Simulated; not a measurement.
Take Os in the hcp (Mg type) structure (space group P6_3/mmc, No. 194; a = 2.729 Å, c = 4.306 Å) as the base.

The other end (x = 1) is Fe in the hcp (Mg type) structure (space group P6_3/mmc, No. 194; non-magnetic; a model cell, its experimental status unchecked): 9.81 Å³/atom, gap zero; this end may not be an ambient phase.

All numbers come from DFT with PBEsol, PAW potentials and a 420 eV plane-wave cutoff, no spin-orbit coupling.

Before the change:

```
Item                Value
---------------  --------
Volume per atom  13.89 Å³
```

Modification: a fraction x = 0.333 of the Os sites is given to Fe, ordered in a cell of 6 atoms (starting symmetry P-62m) and fully relaxed.

Starting cell:

```yaml
crystal:
  lattice:
    - [0.00000, 0.00000, -4.16108]
    - [-3.95596, -2.28397, 0.00000]
    - [0.00000, 4.56795, 0.00000]
  atoms:
    - { symbol: Os, position: [0.25000, 0.00000, 0.33333] }
    - { symbol: Os, position: [0.25000, 0.33333, 0.00000] }
    - { symbol: Os, position: [0.25000, 0.66667, 0.66667] }
    - { symbol: Os, position: [0.75000, 0.66667, 0.00000] }
    - { symbol: Fe, position: [0.75000, 0.00000, 0.66667] }
    - { symbol: Fe, position: [0.75000, 0.33333, 0.33333] }
```

Problem. What does the calculation give for the mixing energy and volume per atom after the change?

Solution. The mixing energy is +0.04 eV/atom (to 0.01 eV only: unlike meshes or grids) (against an end that may be hypothetical); the volume per atom decreases by 1.18 Å³, from 13.89 Å³ to 12.71 Å³.

Each cell is one ordered arrangement of few atoms, which overstates ordering effects compared with a random alloy. Stability against distortions was not tested. Seeded moments were not kept for x(Fe) = 0.333, 6 atoms, P-62m and Os → Fe. The final runs are not spin-polarised. This is not the structure that Fe has at room temperature and ambient pressure.
